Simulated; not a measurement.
**Effect of tensor shear ε_xy = +1.43 % on Sr**

Base system: Sr in the fcc (Cu type) structure (space group Fm-3m, No. 225; a = 6.0289 Å). Axes: x, y, z lie along the cube axes.

It is then changed as follows: tensor shear ε_xy = +1.43 % (engineering shear γ = 0.0286), atoms relaxed at fixed cell.

Calculations: PBE/PAW, scalar-relativistic without spin-orbit coupling. Γ-centred 13×13×13 mesh, Fermi–Dirac width 0.05 eV.

| quantity | base | changed | shift |
|---|---|---|---|
| volume per atom | 54.78 Å³ | 54.77 Å³ | -0.01 Å³ |
| shortest interatomic distance | 8.056 bohr | 7.941 bohr | -0.115 bohr |
| energy relative to the base (free energy F) | 0 meV/atom | +1.4 meV/atom | +1.4 meV/atom |
| pressure (mean of the normal stresses, compression positive) | 0.0 GPa | 0.0 GPa | 0.0 GPa |
| band gap | zero | zero | – |
| stress (xx, yy, zz, yz, xz, xy; compression positive) (rough) | – | (0.0, 0.0, 0.0, 0.0, 0.0, -0.3) GPa | – |

Final structure:

```yaml
crystal:
  lattice:
    - [0.04311, 3.01446, 3.01446]
    - [3.01446, 0.04311, 3.01446]
    - [3.05757, 3.05757, 0.00000]
  atoms:
    - { symbol: Sr, position: [0.00000, 0.00000, 0.00000] }
```

Without a gap, meshes like the base's 13×13×13 leave anisotropic stresses uncertain by several tenths of a GPa, and small strain energies with them. The cells carry an imposed strain or load. Whether these cells are dynamically stable was not tested.
